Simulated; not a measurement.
## A computed series for ZrSe2: response to strain

The parent structure is ZrSe2 in the CdI2 type structure (space group P-3m1, No. 164; a = 3.6600 Å, c = 5.8409 Å; layered, stacked along the Cartesian z axis; relaxed with 0.1 eV smearing).

Strains are applied to the cell and any free atomic positions relax.

The values are results of PBEsol-D3(BJ) (plane waves to 420 eV, PAW, no SOC), earlier PAW set, not measurements.

Notes on the quantities. pressure: mean of the normal stresses, compression positive.

```json
[
 {"isotropic strain (%)": "-2.11", "pressure (GPa)": "3.6"},
 {"isotropic strain (%)": "-1.31", "pressure (GPa)": "2.1"},
 {"isotropic strain (%)": "0", "pressure (GPa)": "0.0"},
 {"isotropic strain (%)": "1.47", "pressure (GPa)": "?"},
 {"isotropic strain (%)": "4.22", "pressure (GPa)": "-4.3"}
]
```

Problem. Fit P = P₀ − Bδ + Cδ² with δ = (1 + ε)³ − 1 to the rows shown and predict the withheld row.

Solution. Least squares on the printed values gives P₀ = 0.0 GPa, B = 49.9 GPa (at held cell shape), C = 132 GPa (largest residual 0.0 GPa); this predicts -2.0 GPa, and the run gives -1.8 GPa, 0.2 higher.

No phonon test of stability was made. All final runs are without spin polarisation.

The program is a first-principles code.
